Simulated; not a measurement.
A periodic model of amorphous Al$_{28}$O$_{45}$Sb$_{2}$:

```
CELL_PARAMETERS angstrom
      9.41568    -0.02299     0.42900
     -0.02299     9.53332     0.00003
      0.42900     0.00003     9.49215
ATOMIC_POSITIONS crystal
  Al 0.27635 0.62267 0.97132
  Al 0.11579 0.87472 0.11274
  Al 0.62067 0.06066 0.23709
  Al 0.08818 0.78686 0.77773
  Al 0.60312 0.77192 0.07422
  Al 0.13725 0.36422 0.02695
  Al 0.82767 0.83931 0.28120
  Al 0.72705 0.02743 0.53696
  Al 0.62141 0.20322 0.82190
  Al 0.79650 0.53948 0.39064
  Al 0.07382 0.95662 0.47166
  Al 0.88738 0.02774 0.76198
  Al 0.39342 0.03439 0.01034
  Al 0.90828 0.62240 0.03242
  Al 0.38828 0.03244 0.64070
  Al 0.85774 0.32648 0.22759
  Al 0.24928 0.35364 0.69107
  Al 0.14796 0.08030 0.90006
  Al 0.63754 0.50325 0.87907
  Al 0.84273 0.20864 0.98453
  Al 0.96724 0.26331 0.52860
  Al 0.57274 0.88670 0.77017
  Al 0.54664 0.47914 0.61763
  Al 0.07341 0.55933 0.51720
  Al 0.81469 0.69304 0.69236
  Al 0.24613 0.71023 0.30045
  Al 0.54228 0.65244 0.35799
  Al 0.32870 0.69936 0.62705
  O  0.44750 0.05650 0.18816
  O  0.08676 0.38808 0.60219
  O  0.31634 0.02761 0.82166
  O  0.49809 0.66298 0.18799
  O  0.69715 0.90097 0.17043
  O  0.47723 0.20397 0.95923
  O  0.98672 0.15337 0.85258
  O  0.51521 0.87817 0.95243
  O  0.13329 0.86713 0.31206
  O  0.37546 0.70095 0.43407
  O  0.14213 0.70509 0.60075
  O  0.09480 0.54184 0.00104
  O  0.45525 0.83987 0.64627
  O  0.60408 0.49168 0.43803
  O  0.26359 0.35735 0.15011
  O  0.71857 0.71438 0.37325
  O  0.26042 0.71421 0.81620
  O  0.74125 0.07845 0.89330
  O  0.86786 0.35487 0.40954
  O  0.75680 0.87606 0.69197
  O  0.83842 0.50931 0.19866
  O  0.60205 0.06510 0.42024
  O  0.57265 0.06662 0.69469
  O  0.36109 0.50705 0.64641
  O  0.94759 0.77127 0.14517
  O  0.87542 0.94969 0.41971
  O  0.28010 0.98724 0.49641
  O  0.84017 0.15014 0.62152
  O  0.88691 0.59889 0.54090
  O  0.98395 0.27357 0.09259
  O  0.13852 0.56396 0.34392
  O  0.63962 0.61615 0.72078
  O  0.93551 0.67422 0.82383
  O  0.20477 0.04771 0.07654
  O  0.71668 0.64289 0.98634
  O  0.44380 0.51252 0.95378
  O  0.73766 0.35518 0.93429
  O  0.08227 0.14695 0.42960
  O  0.74256 0.19360 0.17018
  O  0.06260 0.90288 0.92799
  O  0.02980 0.93434 0.66294
  O  0.34535 0.22022 0.59472
  O  0.25662 0.74460 0.10964
  O  0.21017 0.29561 0.86499
  O  0.59926 0.35844 0.73126
  Sb 0.30303 0.16658 0.38493
  Sb 0.46669 0.35951 0.11052
```

Methods: PBE, scalar-relativistic without spin-orbit coupling; r2SCAN, scalar-relativistic without spin-orbit coupling; HSE06, scalar-relativistic without spin-orbit coupling. Neutral PBE cell, which sets geometry, pressure and energy: sampling: a 2×2×2 Γ-centred mesh; Fermi-Dirac width 0.02 eV; no spin polarisation. Exact exchange is cut at the faces of this 9 Å cell, which leaves hybrid gaps a finite-size error.

A CHGNet melt-quench gave the starting glass, which DFT then relaxed. O atoms were pushed apart during the dynamics, to hinder bonds among them. The hot cell started wider than the set density and was brought back towards it in steps. It is the lowest in DFT energy of 2 quenches. It is a model cell: composition and starting density were chosen by hand, and all elements were melted together. No dispersion term was used. The simulated quench is rapid and tends to freeze in more defects than a deposited or slowly cooled glass has. Values belong to this one cell and scatter from quench to quench. The volume was held where the preparation left it and the shape relaxed. Cycles of charging lowered its energy after that relaxation.

Give the pressure and the spacing of the highest filled and lowest empty levels.


The pressure on a 2×2×2 Γ-centred mesh is 3.53 GPa. The largest force and stress component on that mesh (the relaxation ran on the zone centre alone) is 0.05 eV/Å and 4.1 GPa. The level gap on a 2×2×2 Γ-centred mesh (PBE) comes out as 3.52 eV and the level gap at the zone centre (PBE) is 3.58 eV. The level gap at the zone centre (r2SCAN) is 4.04 eV and the level gap at the zone centre (HSE06) is 4.83 eV. The distance between the nearest levels spread over more than a fifth of the atoms or a third of the atoms of their main element (six at least) (PBE, zone centre) is 3.80 eV.

At PBE and the zone centre, how localised are the states just below and above the Fermi level (participation number: the atoms over which a state spreads)?

The highest filled state is spread over 7.2 atoms' worth, largest on O59, with weights by element (charge in smoothed Voronoi cells) O 0.83, Sb 0.12, Al 0.05. The lowest empty state is spread over 17.8 atoms' worth, largest on Sb75, with weights by element (charge in smoothed Voronoi cells) O 0.50, Sb 0.28, Al 0.22.

At PBE the levels at the filled edge of the gap are localised (band-tail or defect states).

Cut-offs for bonds: Al-Al 2.66 Å, Al-O 2.28 Å, Al-Sb 2.86 Å, O-O 1.58 Å, O-Sb 2.46 Å, Sb-Sb 3.25 Å. Two cations that share two anions don't count as bonded, nor two that share one unless they lie closer than Al-Al 2.59 Å, Al-Sb 2.78 Å, Sb-Sb 2.97 Å.

Added carriers, by PBE, scalar-relativistic without spin-orbit coupling on the zone centre alone. Charged cells keep the cell fixed and stand in a uniform background, with no image correction, at a width of 0.01 eV; where the count is odd the moment is locked at 1 μB, unless the neutral cell bore moments. Each starts from the undistorted neutral geometry alone. PBE's self-interaction favours spread-out carriers, so it can miss traps that a hybrid finds.

What happens at PBE when the cell takes an extra electron and the atoms relax?

Relaxation lowers the charged cell by 0.59 eV. The largest moves are O73 0.32 Å, O29 0.32 Å, O64 0.30 Å, O34 0.25 Å. The level that holds the added charge spreads over 5.2 atoms' worth, most on Sb75 (weight 0.40): a localised (trapped) carrier, which neighbours of that atom can share. Bonds broken: O64-Sb75. Bonds formed: Al26-O32. Made neutral again at that geometry, the cell lies +1.07 eV from the neutral start.

What happens at PBE when the cell takes a hole and the atoms relax?

Relaxation lowers the charged cell by 0.22 eV. The largest moves are O43 0.20 Å, O29 0.18 Å, O70 0.13 Å, Sb74 0.13 Å. The level that was emptied spreads over 7.3 atoms' worth, most on Sb74 (weight 0.27): a partly localised carrier. No bond crosses its cut-off with a change of over 0.15 Å (metal-metal contacts aside). Made neutral again at that geometry, the cell lies +0.55 eV from the neutral start.
